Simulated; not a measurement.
The structure below was relaxed with DFT with PBEsol, PAW potentials and a 420 eV plane-wave cutoff, spin-orbit coupling left out, at pressure 0.3 GPa.

```xyz
12
Lattice="4.2721 0.0000 0.0000 0.0000 4.9257 0.0000 0.0000 0.0000 8.5331" Properties=species:S:1:pos:R:3 pbc="T T T"
Te     3.6695     0.1304     0.8651
Te     2.7386     4.7953     5.1317
Te     1.5335     2.3324     7.6679
Te     0.6025     2.5933     3.4014
O      1.1844     0.6918     0.3418
O      0.9516     4.2339     4.6083
O      3.3204     1.7711     8.1913
O      3.0876     3.1546     3.9248
O      2.9205     3.8068     6.7087
O      3.4876     1.1188     2.4422
O      0.7844     3.5817     1.8244
O      1.3516     1.3440     6.0909
```

Q: Find the space group and the Wyckoff positions.

A: Space group P2₁2₁2₁ (No. 19); a = 4.272 Å, b = 4.926 Å, c = 8.533 Å, α = 90.00°, β = 90.00°, γ = 90.00°

| atom | site | symmetry | x | y | z |
|---|---|---|---|---|---|
| Te | 4a | 1 | 0.8590 | 0.0265 | 0.1014 |
| O | 4a | 1 | 0.2772 | 0.1404 | 0.0401 |
| O | 4a | 1 | 0.1836 | 0.7271 | 0.2138 |

Q: Describe the coordination.

A: The crystal has 12 atoms in its conventional cell. Lattice parameters: a = 4.2721 Å, b = 4.9257 Å, c = 8.5331 Å, α = 90.00°, β = 90.00°, γ = 90.00°. Te sees 5 O at 1.870–2.601 Å. O1 sees 1 Te at 1.945 Å and 1 Te at 2.066 Å and 1 Te at 2.601 Å. O2 sees 1 Te at 1.870 Å and 1 Te at 2.240 Å (bent). (Neighbours: up to the widest gap in distance over summed covalent radii, below 1.35, at either atom.)

With Te present, leaving out spin-orbit coupling can change the band edges. Load acts through the strain it causes; cell and atoms are relaxed under it. No phonon test of stability was made. The cell was made from TeO2 (space group P2_12_12_1, No. 19) by this change: pressure 0.3 GPa.
